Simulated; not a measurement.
Electronic density of states of amorphous germanium selenide (Ge$_{45}$Se$_{45}$), density 4.93 g/cm³, on a 2×2×2 Γ-centred mesh with a Gaussian width of 0.1 eV; energies count from the Fermi level. Cell and mesh are small, so fine structure isn't converged. The numbers are results of PBE-D3(BJ), scalar-relativistic without spin-orbit coupling, PAW (unnamed code default set, large-core Se) (plane waves to 420 eV), not measurements. Sampling: a 2×2×2 Γ-centred mesh; Fermi-Dirac width 0.05 eV; no spin polarisation. The levels at the Fermi energy are partly filled. A closed spacing in one fast-quenched cell at PBE doesn't show the material to be a metal.

The cell was made by melting and quenching with the CHGNet potential and then relaxed with DFT. The hot cell started wider than the set density and was brought back towards it in steps. It is the lowest in DFT energy of 8 quenches. It is a model cell: composition and starting density were chosen by hand, and all elements were melted together. The geometry includes D3(BJ) dispersion. Its density started from a set value of 4.93 and ended at 4.93 g/cm³. The simulated quench (nominally 30 K/ps over its main leg) is rapid and tends to freeze in more defects than a deposited or slowly cooled glass has. One small periodic cell is one sample of the glass; other quenches scatter about these values. Volume and shape were free in the relaxation.

| E - EF (eV) | states/(eV atom) |
|---|---|
| -12.00 | 0.00 |
| -11.90 | 0.00 |
| -11.80 | 0.00 |
| -11.70 | 0.00 |
| -11.60 | 0.00 |
| -11.50 | 0.00 |
| -11.40 | 0.00 |
| -11.30 | 0.00 |
| -11.20 | 0.00 |
| -11.10 | 0.00 |
| -11.00 | 0.00 |
| -10.90 | 0.00 |
| -10.80 | 0.00 |
| -10.70 | 0.00 |
| -10.60 | 0.00 |
| -10.50 | 0.00 |
| -10.40 | 0.00 |
| -10.30 | 0.00 |
| -10.20 | 0.01 |
| -10.10 | 0.10 |
| -10.00 | 0.22 |
| -9.90 | 0.19 |
| -9.80 | 0.15 |
| -9.70 | 0.14 |
| -9.60 | 0.07 |
| -9.50 | 0.07 |
| -9.40 | 0.10 |
| -9.30 | 0.06 |
| -9.20 | 0.10 |
| -9.10 | 0.25 |
| -9.00 | 0.34 |
| -8.90 | 0.30 |
| -8.80 | 0.19 |
| -8.70 | 0.22 |
| -8.60 | 0.25 |
| -8.50 | 0.29 |
| -8.40 | 0.33 |
| -8.30 | 0.42 |
| -8.20 | 0.50 |
| -8.10 | 0.45 |
| -8.00 | 0.34 |
| -7.90 | 0.36 |
| -7.80 | 0.40 |
| -7.70 | 0.37 |
| -7.60 | 0.30 |
| -7.50 | 0.30 |
| -7.40 | 0.34 |
| -7.30 | 0.37 |
| -7.20 | 0.34 |
| -7.10 | 0.36 |
| -7.00 | 0.37 |
| -6.90 | 0.32 |
| -6.80 | 0.23 |
| -6.70 | 0.17 |
| -6.60 | 0.12 |
| -6.50 | 0.14 |
| -6.40 | 0.17 |
| -6.30 | 0.14 |
| -6.20 | 0.07 |
| -6.10 | 0.01 |
| -6.00 | 0.00 |
| -5.90 | 0.00 |
| -5.80 | 0.00 |
| -5.70 | 0.00 |
| -5.60 | 0.00 |
| -5.50 | 0.00 |
| -5.40 | 0.00 |
| -5.30 | 0.01 |
| -5.20 | 0.09 |
| -5.10 | 0.21 |
| -5.00 | 0.30 |
| -4.90 | 0.37 |
| -4.80 | 0.44 |
| -4.70 | 0.52 |
| -4.60 | 0.57 |
| -4.50 | 0.55 |
| -4.40 | 0.55 |
| -4.30 | 0.56 |
| -4.20 | 0.56 |
| -4.10 | 0.58 |
| -4.00 | 0.62 |
| -3.90 | 0.60 |
| -3.80 | 0.62 |
| -3.70 | 0.62 |
| -3.60 | 0.64 |
| -3.50 | 0.67 |
| -3.40 | 0.67 |
| -3.30 | 0.66 |
| -3.20 | 0.67 |
| -3.10 | 0.70 |
| -3.00 | 0.72 |
| -2.90 | 0.73 |
| -2.80 | 0.75 |
| -2.70 | 0.73 |
| -2.60 | 0.68 |
| -2.50 | 0.69 |
| -2.40 | 0.74 |
| -2.30 | 0.74 |
| -2.20 | 0.71 |
| -2.10 | 0.70 |
| -2.00 | 0.70 |
| -1.90 | 0.70 |
| -1.80 | 0.71 |
| -1.70 | 0.70 |
| -1.60 | 0.70 |
| -1.50 | 0.70 |
| -1.40 | 0.66 |
| -1.30 | 0.65 |
| -1.20 | 0.67 |
| -1.10 | 0.68 |
| -1.00 | 0.64 |
| -0.90 | 0.58 |
| -0.80 | 0.57 |
| -0.70 | 0.55 |
| -0.60 | 0.47 |
| -0.50 | 0.41 |
| -0.40 | 0.35 |
| -0.30 | 0.24 |
| -0.20 | 0.17 |
| -0.10 | 0.14 |
| 0.00 | 0.10 |
| 0.10 | 0.10 |
| 0.20 | 0.06 |
| 0.30 | 0.05 |
| 0.40 | 0.12 |
| 0.50 | 0.19 |
| 0.60 | 0.21 |
| 0.70 | 0.21 |
| 0.80 | 0.25 |
| 0.90 | 0.30 |
| 1.00 | 0.36 |
| 1.10 | 0.40 |
| 1.20 | 0.35 |
| 1.30 | 0.36 |
| 1.40 | 0.44 |
| 1.50 | 0.49 |
| 1.60 | 0.53 |
| 1.70 | 0.52 |
| 1.80 | 0.54 |
| 1.90 | 0.55 |
| 2.00 | 0.55 |
| 2.10 | 0.55 |
| 2.20 | 0.59 |
| 2.30 | 0.61 |
| 2.40 | 0.62 |
| 2.50 | 0.63 |
| 2.60 | 0.67 |
| 2.70 | 0.67 |
| 2.80 | 0.67 |
| 2.90 | 0.71 |
| 3.00 | 0.66 |
| 3.10 | 0.65 |
